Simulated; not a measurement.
What biaxial strain −0.42 %, plane normal [111], relaxed out of plane does to Sn

Base system: Sn in the diamond structure (space group Fd-3m, No. 227; a = 6.656 Å; relaxed with 0.1 eV smearing). Axes: x, y, z lie along the cube axes.

It is then changed as follows: compressive biaxial strain of 0.42 % in the plane normal to [111], as in epitaxy on a mismatched substrate; the out-of-plane cell vector and the atoms relax.

Method: PBE, spin-orbit coupling left out. k-mesh 15×15×15 (Γ-centred); smearing 0.1 eV (Fermi–Dirac).

```csv
quantity,base,changed,shift
volume per atom,36.86 Å³,36.63 Å³,-0.23 Å³
space group,Fd-3m (No. 227),R-3m (No. 166),–
shortest interatomic distance,2.882 Å,2.875 Å,-0.007 Å
energy relative to the base (free energy F),0 meV/atom,+0.3 meV/atom,+0.3 meV/atom
"pressure (mean of the normal stresses, compression positive)",0.0 GPa,0.2 GPa,+0.2 GPa
band gap,zero,zero,–
out-of-plane strain,–,+0.21 %,–
mean in-plane stress (compression positive),–,+0.3 GPa,–
```

Whether these cells are dynamically stable was not tested.
